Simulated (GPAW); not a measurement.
Convergence test for TaN (P-62m, 6 atoms in the cell)

```xyz
6
Lattice="5.1960 0.0000 0.0000 -2.5980 4.4999 0.0000 0.0000 0.0000 2.9110" Properties=species:S:1:pos:R:3 pbc="T T T"
Ta     0.0000     2.9999     1.4555
Ta     2.5980     1.5000     1.4555
Ta     0.0000     0.0000     0.0000
N      2.0412     0.0000     0.0000
N      1.5774     2.7321     0.0000
N     -1.0206     1.7678     0.0000
```

Method: LDA (Perdew-Wang 92), GPAW PAW datasets LDA (gpaw-data 1.0.1) (plane waves; GPAW).

The starting cell comes from a database of published, mostly measured structures (it also holds non-ambient and calculated ones), without a prior relaxation at this level. Spin polarisation is off.

Held fixed: mode = pw; ecut = 950 eV; xc = LDA; mesh shift (steps) = 0.5 0.5 0.5; occupations.name = methfessel-paxton; occupations.width = 0.1 eV; occupations.order = 0; nbands = -10; convergence.forces = 0.001 eV/Å; symmetry.symmorphic = false; symmetry.tolerance = 0.0005; maxiter = 100.

ΔF is the free energy per atom less that of the last row (6 6 9).

```
kpts   ΔF (meV/atom)  largest force (eV/Å)  k-points  plane waves
-----  -------------  --------------------  --------  -----------
1 1 1         -414.1                 1.321         1         4508
2 2 2          146.8                 0.180         2         4533
2 2 3          -30.8                 0.311         4         4542
2 2 4            4.3                 0.052         4         4541
3 3 4          -14.8                 0.134         8         4536
4 4 5           1.71                 0.037        18         4546
4 4 6           0.56                 0.111        18         4541
5 5 8            2.1                 0.068        36         4546
6 6 9           0.00                 0.103        60         4550
```

Energy within 5 meV/atom of the last row: from kpts = 4 4 5 on; the one before it is off by 15 meV/atom.

Largest force within 0.005 eV/Å of the last row: only the last setting itself: the one before it still differs by 0.035 eV/Å, so the series does not show convergence to this tolerance.
